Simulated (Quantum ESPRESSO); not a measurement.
**Worked example: self-consistent single point of Hf2Co7 (C2/m, 9 atoms in the cell) in Quantum ESPRESSO**

Computed with PBEsol, PSlibrary PAW (PBE) pseudopotentials (plane waves; Quantum ESPRESSO).

Input as run:

```fortran
&CONTROL
  calculation = 'scf'
  outdir = './out'
  pseudo_dir = './'
  verbosity = 'high'
  tprnfor = .true.
  tstress = .true.
/
&SYSTEM
  ibrav = 0
  nat = 9
  ntyp = 2
  ecutwfc = 55
  ecutrho = 330
  occupations = 'smearing'
  smearing = 'cold'
  degauss = 0.0099958
  nspin = 2
  starting_magnetization(2) = 0.333
  input_dft = 'pbesol'
/
&ELECTRONS
  conv_thr = 1.0d-10
  mixing_beta = 0.4
/
ATOMIC_SPECIES
Hf   178.4900  Hf.pbe-spn-kjpaw_psl.1.0.0.UPF
Co    58.9332  Co.pbe-n-kjpaw_psl.1.0.0.UPF
CELL_PARAMETERS {angstrom}
   2.37736800    -4.19316500     0.00000000
   2.37736800     4.19316500     0.00000000
  -1.76230400     0.00000000     6.13029400
ATOMIC_POSITIONS {angstrom}
Hf    3.86899044    0.00000000    1.42136997
Hf   -0.87655844    0.00000000    4.70892403
Co    0.30753200   -2.09658250    3.06514700
Co    0.30753200    2.09658250    3.06514700
Co    1.47356603    1.40915503    5.18046625
Co    1.51886597   -1.40915503    0.94982775
Co    1.51886597    1.40915503    0.94982775
Co    1.47356603   -1.40915503    5.18046625
Co    1.49621600    0.00000000    3.06514700
K_POINTS {automatic}
5 5 3  0 0 0
```

The program printed (abridged):

```
     file Hf.pbe-spn-kjpaw_psl.1.0.0.UPF: wavefunction(s)  5P renormalized
     file Co.pbe-n-kjpaw_psl.1.0.0.UPF: wavefunction(s)  4S 3D renormalized

     Message from routine setup:
     using ibrav=0 with symmetry is DISCOURAGED, use correct ibrav instead
     G-vector sticks info
     --------------------
     sticks:   dense  smooth     PW     G-vecs:    dense   smooth      PW
     Sum        1865    1253    371                83453    45417    7357

     bravais-lattice index     =            0
     lattice parameter (alat)  =       9.1089  a.u.
     unit-cell volume          =     824.7955 (a.u.)^3
     number of atoms/cell      =            9
     number of atomic types    =            2
     number of electrons       =        87.00
     number of Kohn-Sham states=           53
     kinetic-energy cutoff     =      55.0000  Ry
     charge density cutoff     =     330.0000  Ry
     scf convergence threshold =      1.0E-10
     mixing beta               =       0.4000
     number of iterations used =            8  plain     mixing
     Exchange-correlation= PBESOL
                           (   1   4  10   8   0   0   0)

     crystal axes: (cart. coord. in units of alat)
               a(1) = (   0.493207  -0.869912   0.000000 )
               a(2) = (   0.493207   0.869912   0.000000 )
               a(3) = (  -0.365607   0.000000   1.271787 )

     reciprocal axes: (cart. coord. in units 2 pi/alat)
               b(1) = (  1.013772 -0.574771  0.291434 )
               b(2) = (  1.013772  0.574771  0.291434 )
               b(3) = ( -0.000000  0.000000  0.786295 )

     ./Hf.pbe-spn-kjpaw_psl.1.0.0.UPF
     Pseudo is Projector augmented-wave + core cor, Zval = 12.0
     Shape of augmentation charge: PSQ
     Using radial grid of 1271 points,  6 beta functions with:
     Q(r) pseudized with 0 coefficients

     ./Co.pbe-n-kjpaw_psl.1.0.0.UPF
   [... lines left out ...]
         2        Hf     tau(   2) = (  0.1003500  0.1003500  0.7681400  )
         3        Co     tau(   3) = (  0.5000000 -0.0000000  0.5000000  )
         4        Co     tau(   4) = ( -0.0000000  0.5000000  0.5000000  )
         5        Co     tau(   5) = (  0.4551000  0.7911600  0.8450600  )
         6        Co     tau(   6) = (  0.5449000  0.2088400  0.1549400  )
         7        Co     tau(   7) = (  0.2088400  0.5449000  0.1549400  )
         8        Co     tau(   8) = (  0.7911600  0.4551000  0.8450600  )
         9        Co     tau(   9) = (  0.5000000  0.5000000  0.5000000  )

     number of k points=    24  Marzari-Vanderbilt smearing, width (Ry)=  0.0100
                       cart. coord. in units 2pi/alat
        k(    1) = (   0.0000000   0.0000000   0.0000000), wk =   0.0133333
        k(    2) = (   0.0000000   0.0000000   0.2620983), wk =   0.0266667
        k(    3) = (   0.2027544   0.1149542   0.0582868), wk =   0.0533333
   [... 21 lines left out ...]

     Dense  grid:    83453 G-vectors     FFT dimensions: (  54,  54,  72)

     Smooth grid:    45417 G-vectors     FFT dimensions: (  45,  45,  60)

     Initial potential from superposition of free atoms

     starting charge      86.9943, renormalised to      87.0000
     Self-consistent Calculation

     iteration #  1     ecut=    55.00 Ry     beta= 0.40
     Davidson diagonalization with overlap

---- Real-time Memory Report at c_bands before calling an iterative solver
           337 MiB given to the printing process from OS
           315 MiB allocation reported by mallinfo(arena+hblkhd)
------------------
     ethr =  1.00E-02,  avg # of iterations =  2.0

     total energy              =   -2491.30595602 Ry
     estimated scf accuracy    <       1.23504425 Ry

     total magnetization       =    10.47 Bohr mag/cell
     absolute magnetization    =    10.95 Bohr mag/cell

     iteration #  2     ecut=    55.00 Ry     beta= 0.40
     Davidson diagonalization with overlap

---- Real-time Memory Report at c_bands before calling an iterative solver
           607 MiB given to the printing process from OS
           366 MiB allocation reported by mallinfo(arena+hblkhd)
------------------
     ethr =  1.42E-03,  avg # of iterations =  4.3

     total energy              =   -2490.58726609 Ry
   [... lines left out ...]

     total magnetization       =     8.20 Bohr mag/cell
     absolute magnetization    =    10.51 Bohr mag/cell

     iteration # 24     ecut=    55.00 Ry     beta= 0.40
     Davidson diagonalization with overlap

---- Real-time Memory Report at c_bands before calling an iterative solver
           655 MiB given to the printing process from OS
           389 MiB allocation reported by mallinfo(arena+hblkhd)
------------------
     ethr =  1.40E-13,  avg # of iterations =  7.0

     Magnetic moment per site  (integrated on atomic sphere of radius R)
     atom   1 (R=0.238)  charge=  9.3630  magn= -0.2132
     atom   2 (R=0.238)  charge=  9.3630  magn= -0.2132
     atom   3 (R=0.203)  charge=  7.3762  magn=  1.3702
     atom   4 (R=0.203)  charge=  7.3762  magn=  1.3702
     atom   5 (R=0.203)  charge=  7.3166  magn=  1.3402
     atom   6 (R=0.203)  charge=  7.3166  magn=  1.3402
     atom   7 (R=0.203)  charge=  7.3166  magn=  1.3402
     atom   8 (R=0.203)  charge=  7.3166  magn=  1.3402
     atom   9 (R=0.203)  charge=  7.3756  magn=  1.2124
     End of self-consistent calculation

 ------ SPIN UP ------------

          k = 0.0000 0.0000 0.0000 (  5679 PWs)   bands (ev):

   -48.0582 -48.0471 -16.8186 -16.6615 -16.6426 -16.6383 -16.6340 -16.5614
     5.3474   8.6116   8.8360   9.2642   9.4970   9.5971   9.6202  10.2303
    10.2831  10.5026  10.5147  10.5533  10.5824  10.7923  11.0357  11.0588
    11.1242  11.2034  11.2080  11.4534  11.5572  11.7317  11.8250  12.0115
    12.0136  12.1284  12.1342  12.1639  12.2784  12.3087  12.3140  12.3299
    12.5010  12.6321  12.8320  12.9207  13.2056  13.2172  13.6226  14.1371
    14.1867  14.1903  14.2879  14.9316  15.0463

     occupation numbers
     1.0000   1.0000   1.0000   1.0000   1.0000   1.0000   1.0000   1.0000
     1.0000   1.0000   1.0000   1.0000   1.0000   1.0000   1.0000   1.0000
     1.0000   1.0000   1.0000   1.0000   1.0000   1.0000   1.0000   1.0000
     1.0000   1.0000   1.0000   1.0000   1.0000   1.0000   1.0000   1.0000
     1.0000   1.0000   1.0000   1.0000   1.0000   1.0000   1.0000   1.0000
     1.0000   1.0000   1.0000   1.0000   1.0000   1.0001   0.8758   0.0000
     0.0000   0.0000   0.0000   0.0000   0.0000

          k = 0.0000 0.0000 0.2621 (  5705 PWs)   bands (ev):

   -48.0555 -48.0498 -16.7654 -16.6655 -16.6547 -16.6409 -16.6328 -16.5993
     5.8547   7.3273   8.9476   9.2757   9.5506   9.6060   9.7082  10.2084
    10.3265  10.5163  10.5259  10.5849  10.6136  10.6909  10.9631  11.0018
    11.0482  11.2344  11.2515  11.5151  11.5260  11.6493  11.8850  11.9225
    11.9957  12.1185  12.2103  12.2833  12.3255  12.3273  12.3533  12.5407
    12.6702  12.7394  12.9736  13.0114  13.2635  13.5956  13.6226  13.8985
    13.9691  14.1108  14.5452  14.7729  15.0434

     occupation numbers
     1.0000   1.0000   1.0000   1.0000   1.0000   1.0000   1.0000   1.0000
     1.0000   1.0000   1.0000   1.0000   1.0000   1.0000   1.0000   1.0000
     1.0000   1.0000   1.0000   1.0000   1.0000   1.0000   1.0000   1.0000
     1.0000   1.0000   1.0000   1.0000   1.0000   1.0000   1.0000   1.0000
     1.0000   1.0000   1.0000   1.0000   1.0000   1.0000   1.0000   1.0000
   [... lines left out ...]
     the Fermi energy is    13.7134 ev
!    total energy              =   -2491.94032642 Ry
   [... lines left out ...]
      -> total E_H with PAW    =     126.85202011 Ry
      -> total E_XC with PAW   =   -2031.19338865 Ry

     total magnetization       =     8.20 Bohr mag/cell
     absolute magnetization    =    10.51 Bohr mag/cell

     convergence has been achieved in  24 iterations

     Forces acting on atoms (cartesian axes, Ry/au):

     atom    1 type  1   force =    -0.00157088    0.00000000    0.00461842
     atom    2 type  1   force =     0.00157088    0.00000000   -0.00461842
     atom    3 type  2   force =     0.00000000    0.00000000    0.00000000
     atom    4 type  2   force =     0.00000000    0.00000000    0.00000000
     atom    5 type  2   force =    -0.00025735    0.00053700   -0.00242899
     atom    6 type  2   force =     0.00025735   -0.00053700    0.00242899
     atom    7 type  2   force =     0.00025735    0.00053700    0.00242899
     atom    8 type  2   force =    -0.00025735   -0.00053700   -0.00242899
     atom    9 type  2   force =     0.00000000    0.00000000    0.00000000

     Total force =     0.008521     Total SCF correction =     0.000012

          total   stress  (Ry/bohr**3)                   (kbar)     P=     -180.28
  -0.00124465   0.00000000   0.00000339         -183.09        0.00        0.50
   0.00000000  -0.00122069   0.00000000            0.00     -179.57        0.00
   0.00000339  -0.00000000  -0.00121130            0.50       -0.00     -178.19

   JOB DONE.
```

The run converged in 24 iterations.

The starting cell comes from a database of computed structures (which also holds hypothetical and non-ambient phases and stackings), without a prior relaxation at this level. Its lattice was rescaled by a random factor within 2.5 % of one. The magnetic order is the one reached from the typed start; others were not searched systematically. With a pressure of about -18 GPa the cell is away from its equilibrium volume at this level. The off-diagonal (shear) stress shouldn't be relied on: it has a known fault in such PAW runs.

Cost on one core of a shared machine: roughly 20 min.
